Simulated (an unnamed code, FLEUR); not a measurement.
An unnamed-code input for a self-consistent single point of Lu3TlC (Pm-3m, 5 atoms in the cell) (DFT, PBEsol, plane waves, PAW files made with PBE):

Unnamed-code input:
```yaml
crystal:
  lattice:
    - [4.651149, 0.000000, 0.000000]
    - [0.000000, 4.651149, 0.000000]
    - [0.000000, 0.000000, 4.651149]
  atoms:
    - { symbol: Lu, position: [0.500000, 0.000000, 0.500000] }
    - { symbol: Lu, position: [0.000000, 0.500000, 0.500000] }
    - { symbol: Lu, position: [0.500000, 0.500000, 0.000000] }
    - { symbol: Tl, position: [0.000000, 0.000000, 0.000000] }
    - { symbol: C, position: [0.500000, 0.500000, 0.500000] }
kpoints:
  mp_grid:
    grid: [5, 5, 5]
hamiltonian:
  xc: pbesol
  pseudopotentials:
    paw: { folder: ./paw }
    kind: paw
scf:
  occupations:
    method: gaussian
    width: 0.136 eV
output:
  forces: true
  eigenvalues: true
  stress: true
```

**Question.** Translate this input to FLEUR.

**Answer.** This is the input that was run; spellings and numerical settings could be chosen otherwise.

Input of the input generator:

```
Lu3TlC crystal
&input film=f /
8.7893977748 0.0000000000 0.0000000000
0.0000000000 8.7893977748 0.0000000000
0.0000000000 0.0000000000 8.7893977748
1.0
1.0 1.0 1.0

5
71 0.5000000000 0.0000000000 0.5000000000
71 0.0000000000 0.5000000000 0.5000000000
71 0.5000000000 0.5000000000 0.0000000000
81 0.0000000000 0.0000000000 0.0000000000
6 0.5000000000 0.5000000000 0.5000000000

&comp jspins=1 /
&exco xctyp='PBEs' /
&kpt div1=5 div2=5 div3=5 /
&end /
```

```xml
<?xml version="1.0" encoding="UTF-8" standalone="no"?>
<fleurInput fleurInputVersion="0.39">
   <comment>
      Lu3TlC crystal                                                                                      
   </comment>
   <calculationSetup>
      <cutoffs Kmax="4.0" Gmax="16.0" GmaxXC="16.0" numbands="0"/>
      <scfLoop itmax="100" minDistance="0.00001" maxIterBroyd="40" imix="Anderson" alpha="0.05" precondParam="0.0" spinf="2.0"/>
      <coreElectrons ctail="T" frcor="F" kcrel="0" coretail_lmax="0"/>
      <xcFunctional name="PBEs" relativisticCorrections="F"/>
      <magnetism jspins="1"/>
      <soc l_soc="F" theta="0.0" phi="0.0" spav="F"/>
      <expertModes spex="0" secvar="F"/>
      <geometryOptimization l_f="T" forcealpha="1.0" forcemix="BFGS" epsdisp="0.00001" epsforce="0.00001"/>
      <ldaU l_linMix="F" mixParam="0.05" spinf="1.0"/>
   </calculationSetup>
   <cell>
      <bzIntegration valenceElectrons="92.0" mode="gauss" fermiSmearingEnergy="0.00499791">
         <kPointListSelection listName="default-1"/>
         <!-- k-points included here -->
         <xi:include xmlns:xi="http://www.w3.org/2001/XInclude" href="kpts.xml"> </xi:include>
      </bzIntegration>
      <!-- symmetry operations included here -->
      <xi:include xmlns:xi="http://www.w3.org/2001/XInclude" href="sym.xml"> </xi:include>
      <bulkLattice scale="1.0">
         <bravaisMatrix>
            <row-1>    8.7893977747999994     0.0000000000000000     0.0000000000000000</row-1>
            <row-2>    0.0000000000000000     8.7893977747999994     0.0000000000000000</row-2>
            <row-3>    0.0000000000000000     0.0000000000000000     8.7893977747999994</row-3>
         </bravaisMatrix>
      </bulkLattice>
   </cell>
   <atomSpecies>
      <species name="Lutetium (Lu)" element="Lu" atomicNumber="71">
         <mtSphere radius="2.67" gridPoints="923" logIncrement="0.014"/>
         <atomicCutoffs lmax="10" lnonsphr="8"/>
         <electronConfig flipSpins="F">
            <coreConfig>(1s1/2) (2s1/2) (2p1/2) (2p3/2) (3s1/2) (3p1/2) (3p3/2) (4s1/2) (3d3/2) (3d5/2) (4p1/2) (4p3/2) (4d3/2) (4d5/2)</coreConfig>
            <valenceConfig>(5s1/2) (5p1/2) (5p3/2) (6s1/2) (4f5/2) (4f7/2) (5d3/2) (5d5/2)</valenceConfig>
            <stateOccupation state="(5d3/2)" spinUp="0.2" spinDown="0.2"/>
            <stateOccupation state="(5d5/2)" spinUp="0.3" spinDown="0.3"/>
         </electronConfig>
         <energyParameters s="6" p="6" d="5" f="4"/>
         <lo type="SCLO" l="0" n="5" eDeriv="0"/>
         <lo type="SCLO" l="1" n="5" eDeriv="0"/>
      </species>
      <species name="Thallium (Tl)" element="Tl" atomicNumber="81">
         <mtSphere radius="2.68" gridPoints="925" logIncrement="0.015"/>
         <atomicCutoffs lmax="10" lnonsphr="8"/>
         <electronConfig flipSpins="F">
            <coreConfig>(1s1/2) (2s1/2) (2p1/2) (2p3/2) (3s1/2) (3p1/2) (3p3/2) (4s1/2) (3d3/2) (3d5/2) (4p1/2) (4p3/2) (5s1/2) (4d3/2) (4d5/2) (4f5/2) (4f7/2) (5p1/2) (5p3/2)</coreConfig>
            <valenceConfig>(6s1/2) (5d3/2) (5d5/2) (6p1/2) (6p3/2)</valenceConfig>
            <stateOccupation state="(6p1/2)" spinUp="0.1666666666667" spinDown="0.1666666666667"/>
            <stateOccupation state="(6p3/2)" spinUp="0.3333333333333" spinDown="0.3333333333333"/>
         </electronConfig>
         <energyParameters s="6" p="6" d="6" f="5"/>
         <lo type="SCLO" l="2" n="5" eDeriv="0"/>
      </species>
      <species name="Carbon (C)" element="C" atomicNumber="6">
         <mtSphere radius="1.51" gridPoints="523" logIncrement="0.02"/>
         <atomicCutoffs lmax="6" lnonsphr="4"/>
         <electronConfig flipSpins="F">
            <coreConfig>(1s1/2)</coreConfig>
            <valenceConfig>(2s1/2) (2p1/2) (2p3/2)</valenceConfig>
            <stateOccupation state="(2p1/2)" spinUp="0.3333333333333" spinDown="0.3333333333333"/>
            <stateOccupation state="(2p3/2)" spinUp="0.6666666666667" spinDown="0.6666666666667"/>
         </electronConfig>
         <energyParameters s="2" p="2" d="3" f="4"/>
      </species>
   </atomSpecies>
   <atomGroups>
      <atomGroup species="Lutetium (Lu)">
         <relPos label="                   1">1.000/2.000 .0000000000 1.000/2.000</relPos>
         <relPos label="                   2">.0000000000 1.000/2.000 1.000/2.000</relPos>
         <relPos label="                   3">1.000/2.000 1.000/2.000 .0000000000</relPos>
         <force calculate="T" relaxXYZ="TTT"/>
      </atomGroup>
      <atomGroup species="Thallium (Tl)">
         <relPos label="                   4">.0000000000 .0000000000 .0000000000</relPos>
         <force calculate="T" relaxXYZ="TTT"/>
      </atomGroup>
      <atomGroup species="Carbon (C)">
         <relPos label="                   5">1.000/2.000 1.000/2.000 1.000/2.000</relPos>
         <force calculate="T" relaxXYZ="TTT"/>
      </atomGroup>
   </atomGroups>
   <output dos="F" band="F" slice="F">
      <checks vchk="F" cdinf="F"/>
      <bandDOS minEnergy="-.5*Htr" maxEnergy="0.5*Htr" sigma="0.015" storeEVData="T"/>
      <vacuumDOS vacdos="F" integ="F" star="F" nstars="0" locx1="0.0" locy1="0.0" locx2="0.0" locy2="0.0" nstm="0" tworkf="0.0"/>
      <unfoldingBand unfoldBand="F" supercellX="1" supercellY="1" supercellZ="1"/>
      <plotting iplot="0" polar="F">
         <plot TwoD="T" vec1="  1.0  0.0  0.0" vec2="  0.0  1.0  0.0" vec3="  0.0  0.0  1.0" zero="  0.0  0.0  0.0" file="plot"/>
      </plotting>
      <chargeDensitySlicing numkpt="0" minEigenval="0.0" maxEigenval="0.0" nnne="0" pallst="F"/>
      <specialOutput eonly="F"/>
      <magneticCircularDichroism mcd="F" energyLo="-10.0" energyUp="0.0"/>
   </output>
  <!-- We include the file relax.xml here to enable relaxations (see documentation) -->
  <xi:include xmlns:xi="http://www.w3.org/2001/XInclude" href="relax.xml"> <xi:fallback/> </xi:include>
</fleurInput>
```

Basis settings and potentials, where a program has them, do not carry over. Nor does the request for the stress: this FLEUR run gives forces but no stress. This input uses DFT, PBEsol, all-electron FLAPW (FLEUR), scalar-relativistic valence.

The starting cell comes from a database of computed structures (which also holds hypothetical and non-ambient phases and stackings), without a prior relaxation at this level. For this run, on top of that: lattice scaled by 0.98.
